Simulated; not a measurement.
The reference is BP in the zinc blende structure (space group F-43m, No. 216; a = 4.548 Å).

(Cell as relaxed with PBE.)

Levels (PAW): PBE (420 eV, spin-orbit coupling left out); r2SCAN (500 eV, spin-orbit coupling left out).

Each level relaxes its own structure.

```csv
base,PBE,r2SCAN
volume per atom,11.76 Å³,11.67 Å³
lattice parameter a,4.548 Å,4.537 Å
band gap,1.25 eV,1.41 eV
```

The change: cell and atoms relaxed at a pressure of 60 GPa.

| quantity | PBE | r2SCAN |
|---|---|---|
| lattice parameter a | 4.202 Å | (withheld) |
| hole mass (degenerate bands, along [100]) | 0.24, 0.24, 0.47 mₑ (at Γ) | (withheld) |
| smallest direct gap | 3.89 eV | (withheld) |

Q: Predict the r2SCAN column.

A: 
- lattice parameter a, r2SCAN: 4.200 Å
- hole mass (degenerate bands, along [100]), r2SCAN: 0.22, 0.22, 0.44 mₑ (at Γ)
- smallest direct gap, r2SCAN: 4.11 eV

PBE's smallest direct gap lies 0.22 eV below r2SCAN's. Neither level is exact; r2SCAN is the comparison here, not a measurement.

Load acts through the strain it causes; cell and atoms are relaxed under it. Masses are band curvatures over ±0.01 Å⁻¹ around the edge. Whether these cells are dynamically stable was not tested. No other phases were tried under pressure.
